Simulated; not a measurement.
# Ge (P6₃/mmc, No. 194, 8 atoms in the cell; start mp-1091415; another form than the element's usual one)

Method: LDA (PAW).

Settings: plane-wave cutoff 520 eV, 18×18×4 k mesh (along the axes of the cell as run), Fermi–Dirac smearing 0.05 eV, scalar-relativistic PAW data made under PBE.

Cell (relaxed at this level):

Space group P6₃/mmc (No. 194); a = b = 3.965 Å, c = 13.022 Å, α = β = 90.00°, γ = 120.00°

```
atom  site  symmetry       x       y       z
----  ----  --------  ------  ------  ------
Ge      4e       3m.  0.0000  0.0000  0.0932
Ge      4f       3m.  0.3333  0.6667  0.1559
```

band gap: none
bulk modulus: 72.2 GPa

Note: the relaxation could not lower the start's symmetry, so the cell can be a saddle point above a distorted one; the bulk modulus is −V dP/dV from two relaxed cells at ±2 % in volume.

Spin–orbit coupling is not included.

Computed values are for the static lattice.

A start named mp-… is a Materials Project structure, which need not be a measured phase.
